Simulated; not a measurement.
Base system: NaF in the rock salt structure (space group Fm-3m, No. 225).

```xyz
2
Lattice="0.0000 2.3506 2.3506 2.3506 0.0000 2.3506 2.3506 2.3506 0.0000" Properties=species:S:1:pos:R:3 pbc="T T T"
Na     0.0000     0.0000     0.0000
F      2.3506     2.3506     2.3506
```

Cartesian axes are those of the cell as printed.

All numbers come from PBE (plane waves to 420 eV, PAW, no spin-orbit coupling).

For the base:

```
Property                             Value
---------------------  -------------------
Valence-band top at Γ  0.00, 0.00, 0.00 eV
Electron mass               0.56 mₑ (at Γ)
```

Now apply this change: tensor shear ε_xy = +0.86 % (engineering shear γ = 0.0172), atoms relaxed at fixed cell.

Q: How does this affect the stress?

A: The stress (xx, yy, zz, yz, xz, xy; compression positive) comes out as (0.01, 0.01, -0.01, 0.00, 0.00, -0.46) GPa.

Q: Estimate the effect on the valence-band top at Γ.

A: The valence-band top at Γ (three highest levels, from the VBM) changes from 0.00, 0.00, 0.00 eV to 0.00, -0.02, -0.04 eV.

Q: Estimate the effect on the energy relative to the base.

A: The energy grows by 0.3 meV/atom.

Q: Predict the new electron mass.

A: The electron mass is still 0.56 mₑ (at Γ).

The levels and masses belong to the bands next to the band gap. The cells carry an imposed strain or load. Effective masses come from finite differences of ±0.01 Å⁻¹. No phonon test of stability was made.

The program is a quantum-chemistry and plane-wave code.
